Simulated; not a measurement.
Consider MoS₂ in the 3R-MoS2 type structure (space group R3m, No. 160; a = 3.153 Å, c = 17.991 Å (hexagonal axes); layered, stacked along the Cartesian z axis).

Now apply this change: full substitution Mo → W, then cell and atoms are relaxed.

The values are results of DFT with PBE-D3(BJ), PAW potentials and a 420 eV plane-wave cutoff, scalar-relativistic without spin-orbit coupling, not measurements.

Base, band edges from the VBM (valence, conduction): Γ -1.09, 1.94; F -1.37, 1.52; S₂ -0.80, 0.98; S₀ -0.80, 0.98; L -1.57, 1.58; H₀ -0.82, 1.01; H₂ -0.82, 1.01; T 0.00, 2.08 eV.

Task: Give the band edges at the high-symmetry points of the new zone, measured from its valence-band maximum.

Result: 
| point | valence edge (eV) | conduction edge (eV) |
|---|---|---|
| Γ | -1.35 | 2.12 |
| T | 0.00 | 2.20 |
| H₂ | -0.75 | 1.23 |
| H₀ | -0.75 | 1.23 |
| L | -1.80 | 2.25 |
| S₀ | -0.73 | 1.19 |
| S₂ | -0.73 | 1.19 |
| F | -1.62 | 2.20 |

The gap is 0.91 eV, indirect, T → Γ–S₀ (50 % along).

With W present, leaving out spin-orbit coupling can change the band edges. Stability against distortions was not tested.
